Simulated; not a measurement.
Response to strain in TlCl

Consider TlCl in the CsCl type structure (space group Pm-3m, No. 221; a = 3.9001 Å). Axes: x, y, z lie along the cube axes.

Strains are applied to the cell and any free atomic positions relax; under biaxial strain the out-of-plane vector relaxes too.

Computed with plane-wave PAW DFT at the PBE level (unnamed code 420 eV), spin-orbit coupling left out.

Candidates:
(a) biaxial strain −1.00 %, plane normal [001], relaxed out of plane
(b) biaxial strain +3.00 %, plane normal [001], relaxed out of plane
(c) biaxial strain +1.00 %, plane normal [001], relaxed out of plane
(d) biaxial strain +2.00 %, plane normal [001], relaxed out of plane

Question: Order them by out-of-plane strain, lowest first.

Answer: (b) biaxial strain +3.00 %, plane normal [001], relaxed out of plane (-1.74 %), (d) biaxial strain +2.00 %, plane normal [001], relaxed out of plane (-1.22 %), (c) biaxial strain +1.00 %, plane normal [001], relaxed out of plane (-0.64 %), (a) biaxial strain −1.00 %, plane normal [001], relaxed out of plane (+0.68 %)

No phonon test of stability was made.
